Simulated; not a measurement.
Take Si in the diamond structure (space group Fd-3m, No. 227; a = 5.4338 Å) as the base.

Calculations: DFT with PBEsol, PAW potentials and a 420 eV plane-wave cutoff, spin-orbit coupling left out.

Base values:

The smallest direct gap is 2.52 eV, at Γ. The fundamental gap is indirect and is 0.47 eV.

Now apply this change: the cell is scaled by 1.0176 in all directions; the atoms relax in the strained cell.

**Question.** What does the calculation give for the smallest direct gap after the change?

**Answer.** The smallest direct gap decreases by 0.09 eV, from 2.52 eV to 2.43 eV, and its place moves from Γ to L.

**Question.** What does the calculation give for the mean deformation potential ΔEg/Δln V of the fundamental (indirect) gap over this change?

**Answer.** The mean gap deformation potential ΔEg/Δln V of the indirect gap comes out as +1.7 eV: unlike the smallest direct gap, this gap widens, from 0.47 eV to 0.56 eV.

Stability against distortions was not tested.
